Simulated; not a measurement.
Consider this model of liquid or glassy (it is in mid-quench) germanium selenide (Ge48Se72). The frame is taken from the quench, at a set temperature of 585 K (mean kinetic temperature of the ramp that ends there 615 K), run with the CHGNet potential and a short-range wall. The volume is set by the preparation, not predicted. It is a model cell: composition and starting density were chosen by hand, and all elements were melted together. Levels lie close to the Fermi energy in this frame, and no moments were tried. The stretch lasted under a few ps.

```yaml
crystal:
  lattice:
    - [15.31625, 0.00000, 0.00000]
    - [0.00000, 15.31625, 0.00000]
    - [0.00000, 0.00000, 15.31625]
  atoms:
    - { symbol: Ge, position: [0.84645, 0.69671, 0.46583] }
    - { symbol: Ge, position: [0.00918, 0.47883, 0.07828] }
    - { symbol: Ge, position: [0.25223, 0.80730, 0.89500] }
    - { symbol: Ge, position: [0.89310, 0.45295, 0.94775] }
    - { symbol: Ge, position: [0.68571, 0.45299, 0.16748] }
    - { symbol: Ge, position: [0.11689, 0.75264, 0.03625] }
    - { symbol: Ge, position: [0.24809, 0.65485, 0.60702] }
    - { symbol: Ge, position: [0.50943, 0.11700, 0.56173] }
    - { symbol: Ge, position: [0.09584, 0.41643, 0.32378] }
    - { symbol: Ge, position: [0.21063, 0.49205, 0.68875] }
    - { symbol: Ge, position: [0.24483, 0.48079, 0.18374] }
    - { symbol: Ge, position: [0.92746, 0.67649, 0.96764] }
    - { symbol: Ge, position: [0.77874, 0.93022, 0.29577] }
    - { symbol: Ge, position: [0.38378, 0.97227, 0.81128] }
    - { symbol: Ge, position: [0.48859, 0.64438, 0.40744] }
    - { symbol: Ge, position: [0.71089, 0.21345, 0.90771] }
    - { symbol: Ge, position: [0.46049, 0.83834, 0.56835] }
    - { symbol: Ge, position: [0.12178, 0.26085, 0.15399] }
    - { symbol: Ge, position: [0.51968, 0.73900, 0.01188] }
    - { symbol: Ge, position: [0.85610, 0.47476, 0.37993] }
    - { symbol: Ge, position: [0.34983, 0.12991, 0.41293] }
    - { symbol: Ge, position: [0.00172, 0.65167, 0.65121] }
    - { symbol: Ge, position: [0.65399, 0.09718, 0.27620] }
    - { symbol: Ge, position: [0.93787, 0.19977, 0.91860] }
    - { symbol: Ge, position: [0.52553, 0.23655, 0.00771] }
    - { symbol: Ge, position: [0.93547, 0.07463, 0.29599] }
    - { symbol: Ge, position: [0.98503, 0.24883, 0.66165] }
    - { symbol: Ge, position: [0.32210, 0.74058, 0.16714] }
    - { symbol: Ge, position: [0.31828, 0.50926, 0.37068] }
    - { symbol: Ge, position: [0.68100, 0.17532, 0.62087] }
    - { symbol: Ge, position: [0.67734, 0.70233, 0.87696] }
    - { symbol: Ge, position: [0.08440, 0.76457, 0.45441] }
    - { symbol: Ge, position: [0.83574, 0.61191, 0.78203] }
    - { symbol: Ge, position: [0.08063, 0.14611, 0.96957] }
    - { symbol: Ge, position: [0.12932, 0.97142, 0.41542] }
    - { symbol: Ge, position: [0.17967, 0.15349, 0.79896] }
    - { symbol: Ge, position: [0.42746, 0.19091, 0.81712] }
    - { symbol: Ge, position: [0.28087, 0.84283, 0.67101] }
    - { symbol: Ge, position: [0.54534, 0.85182, 0.31098] }
    - { symbol: Ge, position: [0.42068, 0.42573, 0.84366] }
    - { symbol: Ge, position: [0.46618, 0.43779, 0.22065] }
    - { symbol: Ge, position: [0.46981, 0.52335, 0.00014] }
    - { symbol: Ge, position: [0.27117, 0.23183, 0.61197] }
    - { symbol: Ge, position: [0.89731, 0.28557, 0.49500] }
    - { symbol: Ge, position: [0.74345, 0.06228, 0.04655] }
    - { symbol: Ge, position: [0.80445, 0.99789, 0.86193] }
    - { symbol: Ge, position: [0.76475, 0.81015, 0.71781] }
    - { symbol: Ge, position: [0.69920, 0.88995, 0.55581] }
    - { symbol: Se, position: [0.86686, 0.98299, 0.00040] }
    - { symbol: Se, position: [0.52917, 0.69826, 0.55191] }
    - { symbol: Se, position: [0.24909, 0.21864, 0.23224] }
    - { symbol: Se, position: [0.62375, 0.18464, 0.11856] }
    - { symbol: Se, position: [0.99826, 0.33977, 0.21460] }
    - { symbol: Se, position: [0.03844, 0.11881, 0.12694] }
    - { symbol: Se, position: [0.12548, 0.55839, 0.26723] }
    - { symbol: Se, position: [0.99823, 0.33508, 0.90239] }
    - { symbol: Se, position: [0.93929, 0.51921, 0.67788] }
    - { symbol: Se, position: [0.03807, 0.05705, 0.84283] }
    - { symbol: Se, position: [0.19743, 0.64837, 0.76594] }
    - { symbol: Se, position: [0.97015, 0.15573, 0.52565] }
    - { symbol: Se, position: [0.07775, 0.10658, 0.36724] }
    - { symbol: Se, position: [0.56823, 0.26479, 0.55519] }
    - { symbol: Se, position: [0.32548, 0.65958, 0.34523] }
    - { symbol: Se, position: [0.54756, 0.55592, 0.11633] }
    - { symbol: Se, position: [0.65004, 0.05058, 0.92449] }
    - { symbol: Se, position: [0.83972, 0.16417, 0.79914] }
    - { symbol: Se, position: [0.51824, 0.06977, 0.71345] }
    - { symbol: Se, position: [0.98067, 0.73513, 0.11435] }
    - { symbol: Se, position: [0.74572, 0.56881, 0.43196] }
    - { symbol: Se, position: [0.26542, 0.02105, 0.48822] }
    - { symbol: Se, position: [0.35010, 0.29288, 0.72877] }
    - { symbol: Se, position: [0.46214, 0.82496, 0.15243] }
    - { symbol: Se, position: [0.26330, 0.77738, 0.52470] }
    - { symbol: Se, position: [0.70553, 0.65150, 0.72168] }
    - { symbol: Se, position: [0.65358, 0.95369, 0.18991] }
    - { symbol: Se, position: [0.22336, 0.84803, 0.11841] }
    - { symbol: Se, position: [0.88108, 0.77899, 0.59397] }
    - { symbol: Se, position: [0.82058, 0.22801, 0.03960] }
    - { symbol: Se, position: [0.40153, 0.99844, 0.28434] }
    - { symbol: Se, position: [0.84286, 0.49923, 0.20821] }
    - { symbol: Se, position: [0.58889, 0.69774, 0.31286] }
    - { symbol: Se, position: [0.88259, 0.94800, 0.73148] }
    - { symbol: Se, position: [0.26701, 0.59273, 0.09115] }
    - { symbol: Se, position: [0.13631, 0.31105, 0.58766] }
    - { symbol: Se, position: [0.79513, 0.08543, 0.38550] }
    - { symbol: Se, position: [0.95230, 0.73381, 0.36747] }
    - { symbol: Se, position: [0.26605, 0.44600, 0.85545] }
    - { symbol: Se, position: [0.59098, 0.83924, 0.90955] }
    - { symbol: Se, position: [0.22449, 0.96025, 0.78849] }
    - { symbol: Se, position: [0.21090, 0.22598, 0.94019] }
    - { symbol: Se, position: [0.79908, 0.45591, 0.80507] }
    - { symbol: Se, position: [0.90424, 0.74804, 0.83440] }
    - { symbol: Se, position: [0.40664, 0.12313, 0.96746] }
    - { symbol: Se, position: [0.31154, 0.51604, 0.57901] }
    - { symbol: Se, position: [0.80371, 0.33412, 0.37768] }
    - { symbol: Se, position: [0.09520, 0.85248, 0.92027] }
    - { symbol: Se, position: [0.37921, 0.27210, 0.50004] }
    - { symbol: Se, position: [0.98569, 0.44359, 0.45418] }
    - { symbol: Se, position: [0.63523, 0.01953, 0.50878] }
    - { symbol: Se, position: [0.04375, 0.57125, 0.94103] }
    - { symbol: Se, position: [0.77328, 0.62062, 0.97653] }
    - { symbol: Se, position: [0.26668, 0.08274, 0.67010] }
    - { symbol: Se, position: [0.44593, 0.36836, 0.06205] }
    - { symbol: Se, position: [0.15197, 0.84938, 0.32746] }
    - { symbol: Se, position: [0.19950, 0.30082, 0.35674] }
    - { symbol: Se, position: [0.74626, 0.80789, 0.40131] }
    - { symbol: Se, position: [0.37744, 0.67205, 0.94268] }
    - { symbol: Se, position: [0.47854, 0.48396, 0.40194] }
    - { symbol: Se, position: [0.11582, 0.61509, 0.51890] }
    - { symbol: Se, position: [0.63241, 0.89267, 0.69724] }
    - { symbol: Se, position: [0.53419, 0.54105, 0.84632] }
    - { symbol: Se, position: [0.15036, 0.38976, 0.06132] }
    - { symbol: Se, position: [0.42618, 0.82674, 0.74772] }
    - { symbol: Se, position: [0.60732, 0.35787, 0.27413] }
    - { symbol: Se, position: [0.92648, 0.92441, 0.23665] }
    - { symbol: Se, position: [0.07198, 0.88867, 0.54612] }
    - { symbol: Se, position: [0.42077, 0.88243, 0.41213] }
    - { symbol: Se, position: [0.47426, 0.14011, 0.30921] }
    - { symbol: Se, position: [0.79929, 0.29860, 0.62665] }
    - { symbol: Se, position: [0.55698, 0.27788, 0.84559] }
```

Computed with PBE, scalar-relativistic without spin-orbit coupling, PAW (unnamed code default set, large-core Se) (plane waves to 420 eV). Sampling: the zone centre alone; Fermi-Dirac width 0.05 eV; no spin polarisation. One k-point is coarse where levels lie close to the Fermi energy, as here: forces can move by some tenths of an eV/Å on a denser mesh.

Question: What static pressure (without the ions' kinetic part) does the frame have on this sampling and cutoff?

Answer: 1.31 GPa

Question: Give the forces on the atoms.

Answer: 
```csv
atom,Fx,Fy,Fz
Ge1,-1.50,-0.01,0.02
Ge2,0.06,-0.11,0.81
Ge3,-0.03,0.09,-0.30
Ge4,-0.48,-0.38,-0.90
Ge5,0.48,-0.64,-0.05
Ge6,0.43,-0.46,0.58
Ge7,-0.96,-0.77,0.92
Ge8,-1.32,-0.33,-0.77
Ge9,-1.16,-0.08,-0.40
Ge10,-1.64,-1.14,2.12
Ge11,-0.07,-1.44,1.35
Ge12,-0.09,-0.46,1.67
Ge13,0.48,0.18,0.59
Ge14,0.58,0.09,0.14
Ge15,-1.23,-0.48,0.16
Ge16,0.57,-0.01,-0.08
Ge17,0.19,0.12,0.51
Ge18,-1.13,-0.19,-0.25
Ge19,-0.50,-0.75,0.34
Ge20,-0.61,0.70,-1.94
Ge21,0.07,1.14,-0.16
Ge22,1.17,1.24,0.14
Ge23,-0.41,0.46,-0.45
Ge24,-1.51,-0.18,1.06
Ge25,-0.82,-0.35,-0.43
Ge26,0.02,0.12,-0.79
Ge27,-0.14,0.06,0.42
Ge28,0.29,-0.85,0.30
Ge29,-0.38,-1.23,0.03
Ge30,0.44,0.07,0.28
Ge31,-1.24,-0.37,0.55
Ge32,-0.20,-0.17,-0.86
Ge33,1.34,-2.12,0.23
Ge34,-0.26,-0.61,0.64
Ge35,0.21,-0.16,0.82
Ge36,-0.51,-0.16,-0.29
Ge37,0.88,-1.34,-0.03
Ge38,-0.32,0.45,1.38
Ge39,-0.10,0.16,-0.44
Ge40,-0.33,-0.24,-0.10
Ge41,0.47,-0.14,-0.13
Ge42,-1.79,-0.19,-2.19
Ge43,-0.32,-0.08,-1.11
Ge44,-1.04,0.86,0.35
Ge45,-0.41,0.98,1.88
Ge46,0.12,0.82,-1.21
Ge47,1.12,0.25,0.37
Ge48,0.76,-0.32,-0.30
Se49,1.34,-0.85,-0.14
Se50,-0.10,-0.56,-0.06
Se51,0.27,0.27,0.12
Se52,0.33,-0.16,0.39
Se53,0.20,-0.18,1.00
Se54,0.53,0.41,-0.59
Se55,-0.12,-0.26,-0.04
Se56,0.43,1.60,-0.40
Se57,-0.59,-0.05,0.01
Se58,0.84,-0.29,-0.08
Se59,0.33,0.63,-1.20
Se60,-0.20,0.13,0.35
Se61,-0.03,-0.58,-0.46
Se62,0.69,-0.21,0.14
Se63,0.78,1.34,0.09
Se64,1.50,1.47,2.55
Se65,-0.10,0.12,-1.12
Se66,-0.63,-0.53,0.43
Se67,-0.39,0.35,1.17
Se68,-0.47,-0.08,-0.73
Se69,0.70,0.48,0.67
Se70,-0.02,-0.49,0.73
Se71,0.11,0.82,0.60
Se72,-0.09,0.14,-0.40
Se73,1.54,0.50,-1.24
Se74,-1.54,-0.08,-0.99
Se75,0.44,0.22,0.05
Se76,-0.25,0.30,-0.40
Se77,-0.07,-0.04,0.39
Se78,0.23,-0.60,-0.58
Se79,0.39,0.31,-0.18
Se80,-0.33,-0.10,1.19
Se81,0.47,-0.55,-0.50
Se82,-0.48,-0.24,0.38
Se83,0.22,1.63,-1.38
Se84,0.21,0.19,0.18
Se85,-0.02,-0.55,-0.38
Se86,1.15,-0.09,-0.66
Se87,0.22,0.42,-0.13
Se88,0.16,0.22,-0.25
Se89,-0.41,-0.35,0.63
Se90,-0.04,-0.29,0.19
Se91,0.28,-0.11,1.16
Se92,0.43,1.10,-0.77
Se93,0.53,0.63,-0.59
Se94,1.85,0.16,-1.04
Se95,-0.75,-1.71,-0.26
Se96,-0.08,0.05,-0.41
Se97,-1.04,-0.34,0.02
Se98,1.25,-0.44,0.78
Se99,-0.18,1.13,-0.90
Se100,-0.04,-0.14,-0.53
Se101,0.45,0.00,0.48
Se102,-0.01,0.29,-0.28
Se103,-0.42,-0.30,-0.82
Se104,-0.05,-0.84,-0.13
Se105,0.41,0.13,0.69
Se106,-0.46,0.30,-0.61
Se107,0.63,0.63,0.40
Se108,0.24,0.63,0.36
Se109,-0.38,0.50,-0.17
Se110,-0.85,0.00,0.56
Se111,0.47,0.06,0.47
Se112,0.87,0.17,-0.33
Se113,-0.17,-0.38,-0.27
Se114,0.13,0.65,-0.48
Se115,-0.13,0.38,0.03
Se116,-0.41,0.97,0.16
Se117,-0.08,0.42,-1.04
Se118,0.27,-0.94,-0.16
Se119,1.01,0.21,-0.41
Se120,-0.12,0.36,0.27
```
(forces in eV/Å)
